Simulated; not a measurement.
Start of a relaxation of (Co,Ni)Si alloy cell CoNi3Si4 (FeSi (B20) type start), prepared with a machine-learned potential:

```xyz
16
Lattice="4.4914 0.0039 4.4923 0.0033 4.4931 4.4929 -0.0035 -4.4920 4.4918" Properties=species:S:1:pos:R:3 pbc="T T T"
Ni     3.8711    -1.6228     6.1217
Co     3.8601    -1.5837    10.5741
Ni     2.8628    -2.8916     8.3377
Co     2.8754     1.6090     8.3608
Ni     1.6189    -0.6270     7.3322
Ni     1.6150    -0.5875     2.8813
Ni     0.5890    -3.9032     5.1016
Ni     0.6641     0.6335     5.1150
Si     0.6462     1.5629     2.9529
Si     0.7276     1.5488     7.4708
Si     1.5387    -1.5714     5.1940
Si     1.5745     2.9538     5.2243
Si     2.9720     0.7039    10.5002
Si     2.9818     0.7660     6.0770
Si     3.7572    -0.6961     8.3125
Si     3.7758     3.7448     8.2595
```

The numbers are results of PBE (plane waves to 420 eV, PAW), not measurements. No spin–orbit coupling; the runs are not spin-polarised. Its k-point mesh 7×6×6, Fermi–Dirac width 0.05 eV.

Held fixed: nothing of the cell; free forces relaxed under 0.03 eV/Å.

What does it relax into, and how much energy is released?

The energy falls by 0.175 eV, and the end has space group P1.

```xyz
16
Lattice="4.4844 0.0157 4.4812 0.0085 4.4949 4.4884 -0.0133 -4.4854 4.4788" Properties=species:S:1:pos:R:3 pbc="T T T"
Ni     3.8103    -1.5536     6.0754
Co     3.8163    -1.5531    10.5208
Ni     2.9146    -2.9192     8.2556
Co     2.8907     1.6047     8.3341
Ni     1.5841    -0.6780     7.3866
Ni     1.5442    -0.6316     2.9050
Ni     0.6235    -3.8550     5.1298
Ni     0.7109     0.7053     5.1658
Si     0.6567     1.5680     2.9370
Si     0.7180     1.5712     7.4160
Si     1.5205    -1.5538     5.1638
Si     1.5921     2.9368     5.1784
Si     2.9406     0.6837    10.4916
Si     2.9343     0.7442     6.0690
Si     3.7843    -0.6503     8.3084
Si     3.7960     3.7826     8.2494
```
